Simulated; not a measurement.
The reference is PbTiO3 (space group P4mm, No. 99).

```yaml
crystal:
  lattice:
    - [3.86044, 0.00000, 0.00000]
    - [0.00000, 3.86044, 0.00000]
    - [0.00000, 0.00000, 4.26010]
  atoms:
    - { symbol: Ti, position: [0.50000, 0.50000, 0.46587] }
    - { symbol: Pb, position: [0.00000, 0.00000, 0.00599] }
    - { symbol: O, position: [0.50000, 0.50000, 0.87936] }
    - { symbol: O, position: [0.50000, 0.00000, 0.37739] }
    - { symbol: O, position: [0.00000, 0.50000, 0.37739] }
```

Levels (PAW): PBEsol (420 eV, spin-orbit coupling left out); r2SCAN (500 eV, scalar-relativistic without spin-orbit coupling); HSE06 (420 eV, spin-orbit coupling left out).

At the geometry relaxed with PBEsol, these levels gave the following band gaps, in shuffled order: (a) 1.70 eV, (b) 2.05 eV, (c) 2.93 eV.

Q: Match each gap to its level.

A: (a) PBEsol; (b) r2SCAN; (c) HSE06.

Single points use the geometry relaxed with PBEsol. HSE06 was sampled on its mesh, a few special points and the semilocal edge points, so its gap is an upper bound. Spin-orbit coupling, missing from the scalar runs, can matter with Pb. Whether these cells are dynamically stable was not tested. The final runs are not spin-polarised.
